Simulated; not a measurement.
## Fault energy of cubic GaP on sliding a {111} glide plane along <112>

Cell of 6 layers at fixed height, atoms free along the normal alone. Materials are held in the type named, stable or not.

All values below come from PBE (plane waves to 420 eV, PAW). Spin–orbit coupling is left out; PBE gaps are too small against experiment.

```json
[
 {"slide (a/6<112>)": "0.2", "γ (mJ/m²)": "632"},
 {"slide (a/6<112>)": "0.4", "γ (mJ/m²)": "1254"},
 {"slide (a/6<112>)": "0.5", "γ (mJ/m²)": "1337"},
 {"slide (a/6<112>)": "0.6", "γ (mJ/m²)": "1263"},
 {"slide (a/6<112>)": "0.8", "γ (mJ/m²)": "662"},
 {"slide (a/6<112>)": "1.25", "γ (mJ/m²)": "1808"}
]
```
